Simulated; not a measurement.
The starting structures come from a database of crystals and need not be the phases stable at ambient conditions.

 Where the default PAW files enter, the runs use the earlier of the program's two default sets.

```xyz
6
Lattice="5.9366 0.0000 0.0000 0.0000 5.9366 0.0000 2.9683 -2.9683 4.7857" Properties=species:S:1:pos:R:3 pbc="T T T"
Ge     2.9683     0.0000     2.3928
Ge     0.0000     0.0000     0.0000
Se     4.3810     1.4842     3.5892
Se     4.4525     4.5239     1.1964
Se     7.4923    -1.4842     3.5892
Se     1.4842     1.4127     1.1964
```

Space group of this cell: I-42d. The cell is taken as given.

These are PBEsol (plane waves, PAW) values and carry that method's errors.

The current runs along the normal of the first two printed vectors; no spin-orbit coupling. Scaled by the factor s: all lengths (ions clamped). Meshes 6×6×6 and 6×6 across the current in all rows.

| s | mean pressure (GPa) | band gap (eV) |
|---|---|---|
| 0.98 | 3.5 | 1.72 |
| 1.00 | -0.3 | 1.60 |
| 1.02 | -3.0 | ? |

Q: Take the slope of the band gap against ln s from the two given rows, extrapolate to s = 1.02, and say what the run there gives.

A: Slope = (1.72 − 1.60) / ln 0.98 = -5.94 eV. The line gives 1.60 + (-5.94) × ln 1.02 = 1.48 eV. The run gives 1.46 eV, slightly under the line. A difference this small is partly rounding of the gaps, so the gap is close to linear in ln s here.
